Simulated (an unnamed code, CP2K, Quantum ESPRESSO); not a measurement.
**Code comparison for LaB6 (P1, 7 atoms in the cell)**

Self-consistent single point.

```yaml
crystal:
  lattice:
    - [4.15261, 0.00000, 0.00000]
    - [0.00000, 4.15261, 0.00000]
    - [0.00000, 0.00000, 4.15261]
  atoms:
    - { symbol: La, position: [0.99806, 0.99790, 0.00376] }
    - { symbol: B, position: [0.79995, 0.50165, 0.50041] }
    - { symbol: B, position: [0.19945, 0.50018, 0.49502] }
    - { symbol: B, position: [0.49983, 0.79580, 0.50063] }
    - { symbol: B, position: [0.50505, 0.19858, 0.50001] }
    - { symbol: B, position: [0.49532, 0.50294, 0.80185] }
    - { symbol: B, position: [0.50234, 0.50294, 0.19831] }
```

Shared settings, as the unnamed code writes them: kpoints.mp_grid.grid = 6 6 6; scf.occupations.method = fermi_dirac; scf.occupations.width = 0.0037 Ry. Potentials and cutoffs stand in the table.

```
code                                                                                             model  pressure (GPa)  largest force (eV/Å)       cutoff
----------------  ------------------------------------------------------------------------------------  --------------  --------------------  -----------
unnamed                                                    LDA (PW92), default PAW files made with PBE           -7.25                 0.623      default
CP2K              LDA (Pade form), GPW, DZVP-MOLOPT-SR-GTH basis, GTH-PADE potentials (GTH_POTENTIALS)           -6.45                 0.698  grid 500 Ry
Quantum ESPRESSO                                   LDA (PZ), GBRV 1.5 ultrasoft (LDA) pseudopotentials           -6.42                 0.605        40 Ry
```

Size of the force on each atom (eV/Å): Sizes of forces hide their directions.

```
code                La1     B2     B3     B4     B5     B6     B7
----------------  -----  -----  -----  -----  -----  -----  -----
unnamed           0.129  0.201  0.364  0.512  0.341  0.623  0.482
CP2K              0.127  0.258  0.427  0.414  0.397  0.698  0.554
Quantum ESPRESSO  0.129  0.192  0.350  0.540  0.330  0.605  0.464
```

The spread over the programs that give each value: pressure within 0.83 GPa; largest force within 0.093 eV/Å.

CP2K uses small atom-centred bases, whose incompleteness enters pressures, forces and empty levels differently from a plane-wave cutoff. The unnamed code's pressure is given at a fixed set of plane waves, as the other plane-wave codes print theirs; with its correction for the finite basis it is -6.99 GPa (the shift of 0.26 GPa shows how far the cutoff is from converged). The same LDA comes in different parametrisations, which differ slightly. In the force vectors, CP2K (by 0.113) lies more than 0.08 eV/Å from the median of the plane-wave programs.

The starting cell comes from a database of computed structures (which also holds hypothetical and non-ambient phases and stackings), without a prior relaxation at this level. Its atoms were displaced at random from the sites of space group no. 221.

Keys are those of the unnamed code.
